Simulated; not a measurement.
The reference is NbC in the rock salt structure (space group Fm-3m, No. 225; a = 4.4819 Å). Axes: x, y, z lie along the cube axes.

Method: r2SCAN (PAW, no spin-orbit coupling).

One thing is altered: a free-standing slab of 3 layers (6 atoms, 2 a layer) is cut normal to the z axis, with 15 Å of vacuum and the in-plane cell held at bulk.

Estimate the effect on the change of the spacing d12 from its bulk value of 2.241 Å.

The change of the spacing d12 from its bulk value of 2.241 Å amounts to -2.1 %.

What does the calculation give for the excess energy per area of both faces after the change?

The excess energy per area of both faces (slab less bulk energy over the cell's area: twice a surface energy) is 3.1 J/m² (uncertain by up to 0.10 J/m²).

Slab and bulk use different k-meshes, which limits the precision of the excess energy. Stability against distortions was not tested. All final runs are without spin polarisation. An odd electron count without spin: NbC.
